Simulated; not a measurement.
Pressure series in Bi2Se3

Take Bi2Se3 in the Bi2Te3 type structure (space group R-3m, No. 166; a = 4.145 Å, c = 29.266 Å (hexagonal axes)) as the base.

Cell and atoms are relaxed at each pressure.

All numbers come from r2SCAN+rVV10, PAW, 500 eV (spin-orbit coupling left out).

```json
[
 {"pressure (GPa)": "0", "band gap (eV)": "0.60"},
 {"pressure (GPa)": "0.3", "band gap (eV)": "0.56"},
 {"pressure (GPa)": "0.7", "band gap (eV)": "0.52"},
 {"pressure (GPa)": "1.5", "band gap (eV)": "?"},
 {"pressure (GPa)": "3", "band gap (eV)": "0.36"},
 {"pressure (GPa)": "5", "band gap (eV)": "0.29"},
 {"pressure (GPa)": "7.5", "band gap (eV)": "0.22"},
 {"pressure (GPa)": "10", "band gap (eV)": "0.17"}
]
```

Fit E_g = E₀ + αP + βP² to the rows shown and predict the withheld row.

Least squares on the printed values gives E₀ = 0.58 eV, α = -80.3 meV/GPa, β = 4.0 meV/GPa² (largest residual 0.02 eV); this predicts 0.47 eV, and the run gives 0.45 eV, 0.02 lower.

Spin-orbit coupling, missing from these scalar runs, inverts the band edges of Bi2Se3 at Γ and makes it a topological insulator, so the gaps and their fall with pressure hold for the scalar model only, not for the real material. Load acts through the strain it causes; cell and atoms are relaxed under it. No phonon test of stability was made. Competing high-pressure phases were not computed. The small gaps at 5, 7.5 and 10 GPa can also change with the functional.
